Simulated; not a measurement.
A bare Au wire along [100], 9 atoms a period, stretched and compressed along its axis from its relaxed period of 2.735 Å, atoms relaxed at each length.

All values below come from PBE (plane waves to 420 eV, PAW). Mesh 1×1×16. No spin polarisation. One-dimensional cell, images about 11 Å apart. An idealised model, cut from the bulk lattice. Symmetry and one short period hold its shape; lower forms weren't sought. Values not marked SOC lack spin–orbit coupling. Buckling under compression is shut out by symmetry and the short period. Energies are free energies at a Fermi–Dirac width of 0.05 eV, from the unstrained cell.

| strain (%) | energy (meV a period) | axial force (nN) |
|---|---|---|
| -3.0 | +148 | -6.40 |
| -1.5 | +33 | -2.77 |
| 0.0 | 0 | 0.00 |
| +1.5 | +23 | +1.51 |
| +3.0 | +76 | +2.70 |
| +6.0 | +274 | +4.56 |

The slope of the force at zero strain is 140 nN.
